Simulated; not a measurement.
These are PBE (plane waves to 420 eV, PAW) values and carry that method's errors.

Electrostatic potential energy of an electron, averaged over planes parallel to the surface, in eV from the Fermi level, for Ti on the 1x1 (111) surface of fcc Ni, ferromagnetic, one in a 2x2 cell, started at the site 'hollow Ni-Ni-Ni over Ni at depth 4.0 Å':

```
z (Å)  V (eV)
-----  ------
5.38     5.07
5.67     5.06
5.95     5.06
6.23     5.06
6.52     5.06
6.80     5.04
7.08     5.02
7.37     4.97
7.65     4.86
7.93     4.63
8.22     4.15
8.50     3.16
8.78     1.03
9.07    -5.02
9.35   -14.26
9.63   -20.24
9.92   -19.00
10.20  -11.40
10.48   -3.01
10.77   -0.51
11.05   -4.84
11.33  -13.79
11.62  -20.13
11.90  -19.52
12.18  -12.33
12.47   -3.62
12.75   -0.33
13.03   -3.57
13.32  -12.18
13.60  -19.38
13.88  -20.02
14.17  -13.68
14.45   -4.74
14.73   -0.18
15.02   -1.65
15.30   -8.97
15.58  -17.31
15.87  -20.54
16.15  -16.63
16.43   -8.41
16.72   -2.71
17.00   -1.92
17.28   -2.29
17.57   -2.34
17.85   -1.68
18.13   -0.32
18.42    1.00
18.70    1.64
18.98    2.01
19.27    2.23
19.55    2.36
19.83    2.44
20.12    2.49
20.40    2.52
20.68    2.54
20.97    2.55
21.25    2.55
21.53    2.56
21.82    2.56
```

Slab: 17 atoms, 6.0 Å thick at the start under the adsorbate (thin: gaps and levels are the slab's own); k 7x7x1, smearing 0.1 eV, dipole-corrected; 8 atoms held, the rest relaxed; start symmetry kept, larger cells not searched; spin-polarised, no spin-orbit, no U, no dispersion correction. At the end it is bonded to 3 Ni, at 2.20 Å. In PBE this state lies 0.09 eV over the lowest of the starts that converged ('hollow Ni-Ni-Ni over Ni at depth 2.0 Å').

Question: The surface cell has an area of 21.45 Å². What dipole along the normal does the step between the two vacuum levels imply?

Answer: the top vacuum level lies 2.50 eV below the bottom one; p = −ε₀ A ΔV (ε₀ = 0.005526 e/(V·Å)) gives 0.30 e·Å a cell.
